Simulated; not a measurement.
Substrate model: C(111) 1x1 surface, 12 top atoms, 3 bilayers, bottom bilayer H-capped and fixed, every top atom capped by H; cell 7.5 x 8.7 Å; about 5 Å thick over the host's atoms, 36 atoms held. Level of theory: PBE-D3(BJ) (plane waves to 420 eV, PAW). k mesh 2 x 1 x 1. Some slab states were started with spin and the others were run without it. Slab thickness, cell and mesh are as stated and are not converged limits. No zero-point or entropy terms are included. Each state was relaxed from one prepared geometry.

One HF a cell is brought to the product of an earlier step (HF adds across C-C bond number 2 of a surface C: F to it, H to its neighbour). Relaxed result near the molecule:

```
atom   x (Å)  y (Å)   z (Å)
-----  -----  -----  ------
C(1)   1.264  2.139   6.709
C(3)   0.027  2.911   6.216
C(7)   1.261  3.633   4.171
H(15)  1.254  2.131   7.814
C(16)  0.024  4.374   6.696
C(17)  1.218  6.602   6.686
C(18)  1.172  5.189   6.182
C(20)  1.241  5.099   4.668
H(30)  0.014  4.382   7.797
H(31)  1.185  6.612   7.784
C(33)  3.810  2.104   6.695
C(35)  2.545  2.752   6.207
C(37)  2.519  2.883   4.682
C(39)  3.770  3.630   4.190
H(47)  3.808  2.039   7.799
C(48)  3.385  4.670   8.271
C(49)  3.817  6.647   6.833
C(50)  3.894  5.151   6.814
C(51)  2.519  7.270   6.228
C(52)  3.748  5.066   4.669
C(53)  2.526  7.259   4.682
C(54)  2.514  5.806   4.184
H(62)  3.492  3.599   8.437
H(63)  3.816  6.984   7.884
C(67)  5.049  2.901   6.232
C(69)  5.037  2.910   4.686
C(80)  5.163  4.340   6.820
H(94)  5.486  4.176   7.863
H(95)  6.318  6.547   7.805
F(p0)  4.199  5.306   9.188
H(p1)  2.093  4.835   6.544
F(q0)  2.102  4.988   8.734
H(q1)  2.621  3.714   6.621
F(r0)  0.839  3.048  10.128
H(r1)  1.266  3.803   9.757
```

Q: What is the adsorption energy against the free HF and the slab before, and how much of it is dispersion?

A: -0.25 eV (negative: bound); the D3 term gives -0.09 eV of it. Its closest contacts to the rest of the cell: H(r1)...F(q0) 1.77 Å, H(r1)...H(30) 2.40 Å, F(r0)...H(15) 2.52 Å.
